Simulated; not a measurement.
End structure of H on the 1x1 (100) surface of rock-salt HfC (cut with top plane C + Hf), one in a 2x2 cell, started at the site 'top C':

```xyz
33
Lattice="6.5779 0.0000 0.0000 0.0000 6.5779 0.0000 0.0000 0.0000 26.0000" Properties=species:S:1:pos:R:3 pbc="T T T"
C      0.0000     0.0000     9.5041
C      0.0000     3.2889     9.5041
C      3.2889     0.0000     9.5041
C      3.2889     3.2889     9.5041
Hf     1.6445     1.6445     9.6000
Hf     1.6445     4.9334     9.6000
Hf     4.9334     1.6445     9.6000
Hf     4.9334     4.9334     9.6000
C      1.6445     1.6445    11.8315
C      1.6445     4.9334    11.8315
C      4.9334     1.6445    11.8315
C      4.9334     4.9334    11.8315
Hf     0.0000     0.0000    11.8581
Hf     0.0000     3.2889    11.8581
Hf     3.2889     0.0000    11.8581
Hf     3.2889     3.2889    11.8581
C      0.0026     0.0026    14.1812
C      0.0026     3.2863    14.1812
C      3.2863     0.0026    14.1812
C      3.2863     3.2863    14.1812
Hf     1.6445     1.6445    14.1446
Hf     1.6445     4.9334    14.1357
Hf     4.9334     1.6445    14.1357
Hf     4.9334     4.9334    14.1177
C      1.6445     1.6445    16.5470
C      1.6445     4.9334    16.4968
C      4.9334     1.6445    16.4968
C      4.9334     4.9334    16.4891
Hf    -0.0276    -0.0276    16.3832
Hf    -0.0276     3.3166    16.3832
Hf     3.3166    -0.0276    16.3832
Hf     3.3166     3.3166    16.3832
H      1.6445     1.6445    17.6746
```

Slab: 33 atoms, 7.0 Å thick at the start under the adsorbate (thin: gaps and levels are the slab's own); k 4x4x1, smearing 0.1 eV, dipole-corrected; 16 atoms held, the rest relaxed; start symmetry kept, larger cells not searched; no spin, no spin-orbit, no U, no dispersion correction. At the end it is bonded to C. In PBE it is, or lies within 0.03 eV of, the lowest of the starts that converged.

A negative adsorption energy means that the adsorbate is more stable on the surface than in its reference.

### Question
Estimate the work function of the top face that PBE run with an electronic-structure code returns for this input.

### Answer
3.35 eV

### Question
What is the computed adsorption energy against ½ H2(g) (PBE)?

### Answer
-0.43 eV

### Question
Give the change of the work function at the level PBE.

### Answer
-0.63 eV

### Question
What change of the step from the bottom to the top vacuum level, against the clean slab does PBE give?

### Answer
-0.59 eV
